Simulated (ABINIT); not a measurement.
Input and output of a self-consistent single point for TiIn (P4/mmm, 2 atoms in the cell) (ABINIT).

Method: PBEsol, norm-conserving pseudopotentials (PseudoDojo nc-sr-04 PBEsol standard) (plane waves; ABINIT).

The change in words: lattice scaled by 0.98. Reference geometry:
```
TiIn
1.0
    2.96351     0.00000     0.00000
    0.00000     2.96351     0.00000
    0.00000     0.00000     4.23930
Ti In
1 1
Direct
  0.50000   0.50000   0.50000
  0.00000   0.00000   0.00000
```

Reference input (self-consistent single point, DFT, PBEsol, plane waves, norm-conserving pseudopotentials (PseudoDojo nc-sr-04 PBEsol standard)): pseudos = [Ti.upf, In.upf]; ecut = 42 Ha; occopt = 3; tsmear = 0.00367493 Ha; ngkpt = 15 15 10; nshiftk = 1; shiftk = 0 0 0; potentials = PseudoDojo nc-sr-04 PBEsol standard; nband = 18; kptopt = 1; nstep = 50; tolvrs = 1e-12. This run's input differs from it in these lines:

```diff
@@ -5,5 +5,5 @@
 rprim
-         5.6002241573    0.0000000000    0.0000000000
-         0.0000000000    5.6002241573    0.0000000000
-         0.0000000000    0.0000000000    8.0111235190
+         5.4882200899    0.0000000000    0.0000000000
+         0.0000000000    5.4882200899    0.0000000000
+         0.0000000000    0.0000000000    7.8509011998
 natom 2
```

Output, abridged:

```
--- !BeginCycle
solver: {iscf: 7, nstep: 50, nline: 4, wfoptalg: 0, }
tolerances: {tolvrs: 1.00E-12, }
...

     iter   Etot(hartree)      deltaE(h)  residm     vres2
 ETOT  1  -125.18304158036    -1.252E+02 4.994E-01 1.532E+02
 ETOT  2  -125.54766437422    -3.646E-01 3.111E-01 4.103E+02
 ETOT  3  -125.61333792209    -6.567E-02 3.558E-02 3.710E+00
 ETOT  4  -125.61393858084    -6.007E-04 2.417E-02 2.284E+00
 ETOT  5  -125.61426365967    -3.251E-04 2.015E-02 1.509E-02
   [... 4 lines left out ...]
 ETOT 10  -125.61426716328    -5.269E-11 1.967E-03 4.815E-09
 ETOT 11  -125.61426716329    -8.654E-12 1.736E-03 3.486E-10
 ETOT 12  -125.61426716328     5.315E-12 1.273E-03 1.048E-12
 ETOT 13  -125.61426716328    -2.018E-12 1.486E-03 4.246E-13
 At SCF step   13       vres2   =  4.25E-13 < tolvrs=  1.00E-12 =>converged.

 Cartesian components of stress tensor (hartree/bohr^3)
  sigma(1 1)= -2.25064038E-04  sigma(3 2)=  0.00000000E+00
  sigma(2 2)= -2.25064038E-04  sigma(3 1)=  0.00000000E+00
  sigma(3 3)= -2.07797694E-04  sigma(2 1)=  0.00000000E+00

 ----iterations are completed or convergence reached----

 reduced coordinates (array xred) for    2 atoms
       0.500000000000      0.500000000000      0.500000000000
       0.000000000000      0.000000000000      0.000000000000
 cartesian forces (eV/Angstrom) at end:
    1     -0.00000000000000    -0.00000000000000    -0.00000000000000
    2     -0.00000000000000    -0.00000000000000    -0.00000000000000
 frms,max,avg= 0.0000000E+00 0.0000000E+00   0.000E+00  0.000E+00  0.000E+00 e/A
   [... lines left out ...]
 Fermi (or HOMO) energy (hartree) =   0.38424   Average Vxc (hartree)=  -0.45228
   [... lines left out ...]
total_energy        : -1.25614267163282E+02
total_energy_eV     : -3.41813804207267E+03
band_energy         : -7.93352649398324E+00
...

-Cartesian components of stress tensor (GPa)         [Pressure=  6.4523E+00 GPa]
- sigma(1 1)= -6.62161150E+00  sigma(3 2)=  0.00000000E+00
- sigma(2 2)= -6.62161150E+00  sigma(3 1)=  0.00000000E+00
- sigma(3 3)= -6.11361820E+00  sigma(2 1)=  0.00000000E+00

 Calculation completed.
```

The run converged in 13 iterations. Against the reference run the free energy goes up by 18.0 meV/atom and the pressure goes from -0.82 to 6.45 GPa.

The starting cell comes from a database of computed structures (which also holds hypothetical and non-ambient phases and stackings), without a prior relaxation at this level. Its lattice was rescaled by a random factor within 2.5 % of one. For this run, on top of that: lattice scaled by 0.98. Spin polarisation is off. With a pressure of about 6 GPa the cell is away from its equilibrium volume at this level.
